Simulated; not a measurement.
Take Ga2O3 in the corundum structure (space group R-3c, No. 167; a = 5.0003 Å, c = 13.4488 Å (hexagonal axes)) as the base. Axes: x lies along a and z along c of the hexagonal cell.

All numbers come from PBEsol (PAW, spin-orbit coupling left out).

It is then changed as follows: tensor shear ε_xz = +0.40 % (engineering shear γ = 0.0080), atoms relaxed at fixed cell.

**Question.** Predict the stress tensor and what it implies for the stiffness.

**Answer.** Stress of the strained cell less that of the base (GPa, compression positive):
```
   0.01   -0.13   -0.65
  -0.13    0.01    0.00
  -0.65    0.00    0.01
```

Then −Δσ/γ with γ = 2ε = 0.0080 gives relaxed-ion elastic constants: C55 ≈ 82 GPa.

No phonon test of stability was made.
